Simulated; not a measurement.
We consider antifluorite Li2Te, described by r²SCAN (PAW).

Numerical settings: plane-wave cutoff 560 eV, 10×10×10 k mesh, Fermi–Dirac smearing 0.01 eV, scalar-relativistic PAW data made under PBE.

The cell is scaled about its equilibrium volume:

```csv
V (Å³/atom),P (GPa),direct gap at Γ (eV),smallest gap on the k mesh (eV)
21.633,1.87,4.095,2.866
22.093,1.18,4.002,2.893
22.553,0.56,3.913,2.919
23.014,0.00,3.828,2.943
23.474,-0.51,3.745,2.965
23.934,-0.97,3.667,2.986
24.394,-1.39,3.591,3.004
```

The fundamental gap (2.94 eV at the equilibrium volume, with added k points) lies elsewhere than Γ–Γ.

Spin–orbit coupling is not included; with these elements it can move the gap by several tenths of an eV or more.
